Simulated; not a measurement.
The reference is Zn in the fcc (Cu type) structure (space group Fm-3m, No. 225; a = 3.840 Å; a cell from a computed database, its experimental status unchecked; relaxed with 0.1 eV smearing). Axes: x, y, z lie along the cube axes.

All numbers come from an electronic-structure code, PBEsol, PAW, cutoff 420 eV, no SOC.

Before the change:

| Property | Value |
|---|---|
| Band gap | zero |
| Shortest interatomic distance | 2.715 Å |

It is then changed as follows: biaxial strain −1.07 %, plane normal [110], relaxed out of plane (Cartesian); in-plane vectors clamped, the third vector and the atoms free.

Q: Estimate the effect on the ratio −ε⊥/ε∥, in-plane stress, band gap and shortest interatomic distance.

A: The ratio −ε⊥/ε∥ amounts to 1.99; the mean in-plane stress (compression positive) is +0.1 GPa, an average of opposite signs (−0.4 GPa along the in-plane ⟨110⟩ direction, +0.7 GPa along [001]); the band gap remains zero; the shortest interatomic distance drops by 0.029 Å (2.715 Å → 2.686 Å).

Whether these cells are dynamically stable was not tested. This is not the structure that Zn has at room temperature and ambient pressure.
